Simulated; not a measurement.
Functionals compared on the (100) surface of rock-salt TaC, Y on all Ta sites of the second plane (bottom of the slab: a bare face, its two planes held), in the program (plane waves, PAW). The structure was relaxed with PBE; the other rows are single points on it. Cutoff 420 eV (500 eV for r2SCAN).

Slab: 12 atoms, 11.4 Å thick at the start; k 12x12x1, smearing 0.1 eV, dipole-corrected; 4 atoms held, the rest relaxed; held to the start's symmetry, so lower structures may exist; no spin, no spin-orbit, no U. It is one candidate, not shown to be the stable structure of the face. These notes are the PBE run's.

```csv
functional,work function of the top face (eV),rough cost of the single point
PBE,4.36,–
RPBE,4.20,around 25 core-seconds (rough)
r2SCAN,4.43,roughly 40 core-seconds
```

The program is an electronic-structure code.
